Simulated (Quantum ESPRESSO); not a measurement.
**Variants of one calculation on Ba4Bi3 (I-43d, 14 atoms in the cell)**

```
Ba4Bi3
1.0
   -5.36296     5.36296     5.36296
    5.36296    -5.36296     5.36296
    5.36296     5.36296    -5.36296
Ba Bi
8 6
Direct
  0.64430   0.64430   0.64430
  0.35570   0.50000   0.00000
  0.50000   0.00000   0.85570
  0.00000   0.35570   0.50000
  0.85570   0.50000   0.00000
  0.14430   0.14430   0.14430
  0.00000   0.85570   0.50000
  0.50000   0.00000   0.35570
  0.87500   0.12500   0.75000
  0.62500   0.37500   0.25000
  0.75000   0.87500   0.12500
  0.25000   0.62500   0.37500
  0.12500   0.75000   0.87500
  0.37500   0.25000   0.62500
```

Base run A: LDA (PW92), PseudoDojo standard norm-conserving (LDA) pseudopotentials (Quantum ESPRESSO), self-consistent single point.

Its settings: ecutwfc = 70 Ry; occupations = smearing; smearing = marzari-vanderbilt; degauss = 0.0099958 Ry; potentials = {Ba: Ba.upf, Bi: Bi.upf}; K_POINTS = automatic 3 3 3 0 0 0; conv_thr = 1e-11 Ry.

The starting cell comes from a database of computed structures (which also holds hypothetical and non-ambient phases and stackings), without a prior relaxation at this level.

ΔF is the free energy per atom less that of run A. 

Run A gave: pressure (GPa) -2.63; largest force (eV/Å) 0.053.

Runs:
- B: degauss: 0.0099958 Ry → 0.0018375 Ry
- C: nbnd: default → 89
- D: ecutwfc: 70 Ry → 80 Ry
- E: mixing_beta: default → 0.2

Task: What does run B change against A?

Result: The free energy goes up by 1.0 meV/atom, the pressure hardly changes (-2.63 to -2.61 GPa) and the largest force goes from 0.053 to 0.062 eV/Å. These shifts belong to the coarse 3 × 3 × 3 mesh, which samples partly filled bands poorly at so narrow a smearing; a denser mesh can change them.

| run | ΔF (meV/atom) | pressure (GPa) | largest force (eV/Å) |
|---|---|---|---|
| A | 0.00 | -2.63 | 0.053 |
| B | 1.03 | -2.61 | 0.062 |
| C | 0.00 | -2.63 | 0.053 |
| D | -0.10 | -2.63 | 0.053 |
| E | 0.00 | -2.63 | 0.053 |
